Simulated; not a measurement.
Cost and result by functional for the adsorption energy of H2O on monolayer 1H WS2, one in a 3x3 cell, started at the site 'bridge S-S (span 3.2 Å)', in the program (plane waves, PAW). Single points on the PBE structure, on one kind of machine; costs are rough ratios of the slab run's core time (references not counted) to the cheapest single point. r2SCAN's cost holds its higher cutoff (500 against 420 eV). Differences are taken against HSE06 for comparison alone: no measured value is at hand, so the table doesn't rank accuracy.

Host crystal: monolayer 1H WS2, with a band gap (PBE, scalar-relativistic without spin-orbit coupling).

Model: 30-atom slab, 2x2x1 mesh, Fermi-Dirac 0.01 eV, dipole correction, 1 atoms held, the rest relaxed; no symmetry held; no spin, no spin-orbit, no U, no dispersion correction. At the end no host atom lies within bonding distance. In PBE it is, or lies within 0.03 eV of, the lowest of the starts that converged. These notes are the PBE run's. Adsorption energies are against H2O(g). A negative adsorption energy means that the adsorbate is more stable on the surface than in its reference.

```json
[
 {"functional": "RPBE", "relative cost": "1", "adsorption energy (eV)": "0.00", "less HSE06 (eV)": "0.03"},
 {"functional": "r2SCAN", "relative cost": "3", "adsorption energy (eV)": "-0.06", "less HSE06 (eV)": "-0.03"},
 {"functional": "HSE06", "relative cost": "50", "adsorption energy (eV)": "-0.03", "less HSE06 (eV)": "0.00"},
 {"functional": "PBE (the relaxed run's value)", "relative cost": "–", "adsorption energy (eV)": "-0.04", "less HSE06 (eV)": "-0.01"}
]
```

The values span 0.06 eV, while the single points' costs differ by a factor of roughly 50. Differences are of unrounded values.

The program is a quantum-chemistry and plane-wave code.
